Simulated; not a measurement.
Consider this model of amorphous Si$_{24}$O$_{47}$. The frame is taken from the quench, at a set temperature of 300 K (mean kinetic temperature of the stretch 318 K), run with the CHGNet potential and a short-range wall. O atoms were pushed apart under 1.9 Å during the dynamics, to hinder bonds among them. The volume is set by the preparation, not predicted. It is a model cell: composition and starting density were chosen by hand, and all elements were melted together. Formal charges leave 2 electrons over. The stretch lasted under a few ps.

```
CELL_PARAMETERS angstrom
     10.17625     0.00000     0.00000
      0.00000    10.17625     0.00000
      0.00000     0.00000    10.17625
ATOMIC_POSITIONS crystal
  Si 0.33542 0.44340 0.86259
  Si 0.34681 0.61972 0.44871
  Si 0.87302 0.57842 0.30286
  Si 0.24472 0.69747 0.71801
  Si 0.97481 0.94780 0.55497
  Si 0.32216 0.23986 0.63155
  Si 0.60452 0.43631 0.98977
  Si 0.69885 0.33663 0.24726
  Si 0.53855 0.91687 0.12961
  Si 0.10439 0.20006 0.46833
  Si 0.44072 0.89031 0.39920
  Si 0.59017 0.31147 0.73488
  Si 0.07894 0.41119 0.00507
  Si 0.60327 0.03537 0.87959
  Si 0.85144 0.68394 0.56988
  Si 0.52681 0.37449 0.47153
  Si 0.40064 0.95526 0.69704
  Si 0.15337 0.61411 0.23131
  Si 0.08149 0.15017 0.19145
  Si 0.95607 0.60159 0.81530
  Si 0.82589 0.86403 0.77810
  Si 0.25082 0.89417 0.17913
  Si 0.85394 0.12400 0.36878
  Si 0.75878 0.70426 0.04609
  O  0.16444 0.20515 0.31943
  O  0.02983 0.59159 0.32819
  O  0.29754 0.91937 0.33513
  O  0.43312 0.50174 0.50233
  O  0.23366 0.66983 0.55759
  O  0.09718 0.68470 0.78787
  O  0.67770 0.57162 0.02639
  O  0.97132 0.78457 0.52648
  O  0.66199 0.32591 0.09195
  O  0.14610 0.51816 0.10260
  O  0.44635 0.44316 0.98077
  O  0.93970 0.09012 0.23633
  O  0.65670 0.40452 0.84002
  O  0.10126 0.03875 0.52521
  O  0.41417 0.34565 0.74729
  O  0.96350 0.47259 0.90722
  O  0.56710 0.05315 0.03449
  O  0.28540 0.85017 0.73948
  O  0.84370 0.99633 0.46738
  O  0.74171 0.95296 0.87335
  O  0.42080 0.25458 0.50709
  O  0.33481 0.58853 0.79312
  O  0.82791 0.43061 0.26525
  O  0.55060 0.93533 0.28648
  O  0.75148 0.78277 0.65941
  O  0.94946 0.95244 0.71605
  O  0.45941 0.72665 0.41470
  O  0.72340 0.19581 0.31704
  O  0.17815 0.03489 0.13697
  O  0.85922 0.73043 0.89939
  O  0.15907 0.76756 0.17387
  O  0.05109 0.27582 0.08744
  O  0.19711 0.37427 0.89631
  O  0.59304 0.16424 0.78488
  O  0.57091 0.39432 0.32825
  O  0.50556 0.93169 0.81229
  O  0.32452 0.10453 0.70883
  O  0.27902 0.57551 0.30939
  O  0.63748 0.35674 0.58878
  O  0.94512 0.22956 0.46469
  O  0.65124 0.81707 0.07720
  O  0.17946 0.28210 0.58418
  O  0.85057 0.67759 0.17747
  O  0.78879 0.62168 0.43304
  O  0.44767 0.94284 0.54806
  O  0.88863 0.56518 0.67535
  O  0.38921 0.85921 0.10127
```

Computed with PBE, scalar-relativistic without spin-orbit coupling (plane waves to 420 eV, PAW). Sampling: the zone centre alone; Fermi-Dirac width 0.02 eV; no spin polarisation.

What static pressure (without the ions' kinetic part) does the frame have on this sampling and cutoff?

1.41 GPa

Give the DFT forces beside those of the CHGNet potential, and the mean absolute difference of the components.


| atom | Fx | Fy | Fz | Fx CHGNet | Fy CHGNet | Fz CHGNet |
|---|---|---|---|---|---|---|
| Si1 | 1.05 | 0.68 | 0.07 | 1.11 | 0.65 | -0.01 |
| Si2 | -0.37 | 0.52 | 0.06 | -0.33 | 0.49 | 0.11 |
| Si3 | -0.23 | 0.85 | -0.42 | -0.02 | 0.47 | -0.18 |
| Si4 | -1.69 | 0.19 | -0.17 | -1.28 | 0.39 | -0.54 |
| Si5 | -0.85 | -1.23 | 0.18 | -0.72 | -1.04 | -0.29 |
| Si6 | 1.90 | 0.47 | 0.52 | 1.77 | 0.15 | 0.03 |
| Si7 | 1.10 | 0.15 | -0.03 | 1.15 | -0.21 | -0.08 |
| Si8 | 0.07 | 0.47 | -0.29 | 0.02 | 0.32 | -0.06 |
| Si9 | -0.02 | 0.51 | -1.46 | -0.21 | 0.73 | -1.27 |
| Si10 | -1.67 | -1.97 | 0.47 | -1.51 | -1.97 | 0.31 |
| Si11 | 0.24 | -1.90 | -0.88 | 0.22 | -1.90 | -0.93 |
| Si12 | -0.54 | 0.94 | -0.42 | -0.43 | 0.65 | -0.47 |
| Si13 | 0.89 | -0.79 | 0.07 | 1.12 | -0.75 | 0.43 |
| Si14 | 0.75 | -0.38 | 0.72 | 0.46 | -0.30 | 0.61 |
| Si15 | -0.41 | 0.80 | -0.51 | -0.30 | 0.82 | -0.95 |
| Si16 | -2.67 | 0.39 | 3.10 | -2.69 | 0.29 | 3.07 |
| Si17 | -2.69 | 0.59 | 0.75 | -2.59 | 0.52 | 0.72 |
| Si18 | -1.46 | 1.03 | -1.96 | -1.30 | 1.04 | -1.75 |
| Si19 | 0.38 | 0.78 | -1.03 | 0.34 | 0.59 | -0.87 |
| Si20 | 1.52 | 1.66 | -0.09 | 1.67 | 1.43 | -0.24 |
| Si21 | 1.16 | -0.36 | -0.31 | 0.85 | 0.32 | -0.86 |
| Si22 | 0.72 | 1.44 | 0.85 | 0.70 | 1.42 | 0.86 |
| Si23 | 1.57 | 0.34 | 1.37 | 1.37 | 0.34 | 1.34 |
| Si24 | 0.48 | 0.23 | 1.13 | 0.25 | 0.18 | 1.22 |
| O25 | -0.07 | 0.60 | 0.72 | -0.13 | 0.53 | 0.73 |
| O26 | -0.41 | -0.50 | 0.33 | -0.53 | -0.39 | 0.18 |
| O27 | -0.42 | 0.11 | -0.33 | -0.41 | 0.10 | -0.38 |
| O28 | 0.53 | -1.11 | 0.95 | 0.52 | -1.09 | 0.95 |
| O29 | 1.21 | -0.58 | -0.16 | 1.10 | -0.61 | 0.02 |
| O30 | -0.88 | -1.00 | 0.21 | -1.50 | -1.07 | 0.46 |
| O31 | -0.72 | -0.44 | -0.32 | -0.40 | -0.15 | -0.54 |
| O32 | 0.41 | 0.53 | -0.05 | 0.10 | 0.34 | 0.24 |
| O33 | -0.38 | -0.07 | 0.12 | -0.44 | 0.11 | -0.09 |
| O34 | -0.43 | 0.19 | -0.19 | -0.48 | 0.09 | -0.37 |
| O35 | -0.98 | 0.03 | 0.16 | -1.11 | 0.08 | 0.02 |
| O36 | 0.13 | -0.13 | -0.03 | 0.23 | -0.01 | -0.03 |
| O37 | 0.41 | 0.50 | 0.65 | 0.30 | 0.53 | 0.68 |
| O38 | 0.55 | 0.83 | -0.82 | 0.49 | 0.92 | -0.66 |
| O39 | -0.61 | -0.69 | -0.83 | -0.44 | -0.47 | -0.57 |
| O40 | 0.06 | -0.45 | 1.05 | -0.10 | 0.06 | 0.73 |
| O41 | -0.47 | -0.67 | 0.82 | -0.41 | -0.70 | 0.78 |
| O42 | 0.35 | -0.21 | -0.42 | 0.29 | -0.23 | -0.34 |
| O43 | -0.12 | 0.49 | -0.42 | 0.12 | 0.26 | -0.14 |
| O44 | -0.19 | 1.49 | 0.14 | 0.10 | 1.01 | 0.14 |
| O45 | 0.58 | -0.64 | -0.55 | 0.51 | -0.48 | -0.26 |
| O46 | 0.28 | -0.45 | 0.36 | 0.12 | -0.69 | 0.45 |
| O47 | -0.28 | -0.58 | -0.16 | -0.26 | -0.38 | -0.12 |
| O48 | 0.09 | 0.61 | 1.41 | 0.16 | 0.48 | 1.28 |
| O49 | 0.02 | -0.34 | -0.29 | 0.40 | -0.35 | 0.38 |
| O50 | -0.94 | -0.24 | 0.41 | -1.20 | -0.83 | 0.91 |
| O51 | -0.05 | 1.93 | -0.20 | -0.08 | 1.97 | -0.20 |
| O52 | -0.43 | -0.45 | 0.17 | -0.42 | -0.23 | 0.08 |
| O53 | 0.14 | -1.09 | -0.73 | 0.13 | -1.02 | -0.67 |
| O54 | 0.02 | -0.27 | -0.15 | -0.05 | -0.45 | -0.25 |
| O55 | -0.83 | -1.17 | 0.10 | -0.82 | -1.17 | 0.06 |
| O56 | -0.05 | -0.75 | 0.20 | -0.06 | -0.60 | 0.11 |
| O57 | 0.31 | 0.14 | 0.00 | 0.21 | 0.22 | 0.01 |
| O58 | 0.68 | -0.82 | 0.07 | 0.57 | -0.54 | -0.01 |
| O59 | 1.37 | -0.06 | -2.79 | 1.51 | -0.06 | -2.84 |
| O60 | -0.41 | -0.28 | -0.59 | -0.32 | -0.28 | -0.52 |
| O61 | 0.76 | -1.73 | 0.24 | 0.71 | -1.50 | 0.24 |
| O62 | 1.80 | -0.34 | 1.51 | 1.64 | -0.39 | 1.35 |
| O63 | 0.08 | -0.27 | -0.06 | 0.03 | -0.29 | 0.15 |
| O64 | -0.26 | 0.02 | -1.02 | -0.23 | 0.03 | -1.03 |
| O65 | 0.18 | -0.23 | 0.05 | 0.68 | -0.52 | -0.24 |
| O66 | -0.95 | 0.74 | -0.31 | -0.93 | 0.75 | -0.05 |
| O67 | -0.38 | 0.39 | -0.71 | -0.46 | 0.58 | -1.21 |
| O68 | 0.32 | 0.28 | 1.01 | 0.31 | 0.29 | 0.99 |
| O69 | 0.88 | 0.56 | -0.38 | 0.86 | 0.56 | -0.23 |
| O70 | -0.05 | 0.07 | -0.60 | -0.04 | 0.36 | 0.00 |
| O71 | -0.10 | 0.62 | -0.31 | 0.09 | 0.59 | -0.38 |
(forces in eV/Å)
Mean absolute difference 0.146 eV/Å against an r.m.s. DFT component of 0.82 eV/Å.
